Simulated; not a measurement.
The reference is BAs (space group P6_422, No. 181; a = 3.429 Å, c = 7.403 Å; a hypothetical phase, not in the database extracts checked). Axes: x lies along a and z along c of the hexagonal cell.

One thing is altered: uniaxial strain ε_zz = −2.90 %, all other strain components held at zero; the atoms relax in the strained cell.

Levels (PAW): PBEsol (420 eV, no spin-orbit coupling); PBEsol+SOC (420 eV, noncollinear with spin-orbit coupling).

The geometry is relaxed with PBEsol.

| Property | Value |
|---|---|
| PBEsol hole mass | 0.23 mₑ along z, 0.28 mₑ across (at Γ) |
| PBEsol width of the top valence band | 3.33 eV |
| PBEsol pressure | 4.68 GPa |
| PBEsol valence-band top at Γ | 0.00, -1.28, -1.69 eV |

Task: Predict the hole mass, width of the top valence band, pressure and valence-band top at Γ from PBEsol+SOC.

Result: The hole mass remains 0.23 mₑ along z, 0.28 mₑ across (at Γ); the width of the top valence band is still 3.33 eV; the pressure stays essentially unchanged (4.68 GPa against 4.67 GPa); the valence-band top at Γ (three highest Kramers pairs, from the VBM) changes from 0.00, -1.28, -1.69 eV to 0.00, -1.28, -1.63 eV.

Single points use the geometry relaxed with PBEsol. Differences between runs with and without spin-orbit coupling are approximate. The levels and masses belong to the bands next to the band gap. Effective masses come from finite differences of ±0.01 Å⁻¹. Whether these cells are dynamically stable was not tested. The base started in P3_121 and relaxed to P6_422 at this level.
